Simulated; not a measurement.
NiAs-type CoSb was calculated with LDA (PAW).

Run with plane-wave cutoff 520 eV, 18×18×12 k mesh (along the axes of the cell as run), Fermi–Dirac smearing 0.05 eV, no spin polarisation, scalar-relativistic PAW data made under PBE.

Energies at three volumes about the minimum:

```json
[
 {"V (Å³/atom)": "15.477", "E − E_lowest (meV/atom)": "3.35"},
 {"V (Å³/atom)": "15.792", "E − E_lowest (meV/atom)": "0.00"},
 {"V (Å³/atom)": "16.108", "E − E_lowest (meV/atom)": "3.10"}
]
```

Q: Fit a parabola by hand: where is the minimum, and what is the bulk modulus?

A: Slopes: (0.00 − 3.35)/(15.792 − 15.477) = -10.635 and (3.10 − 0.00)/(16.108 − 15.792) = 9.810 meV/Å³. Curvature E″ = 2 × (9.810 − (-10.635))/(16.108 − 15.477) = 64.802 meV/Å⁶. From the middle of the first interval, the slope vanishes at V0 = 15.6345 − (-10.635)/64.802 = 15.799 Å³/atom. B = V0 E″ = 15.799 × 64.802 meV/Å³ × 0.1602 GPa per meV/Å³ = 164 GPa. The full Birch–Murnaghan fit to all volumes gives V0 = 15.792 Å³/atom and B0 = 163 GPa.

Shape and atoms are relaxed at each volume.
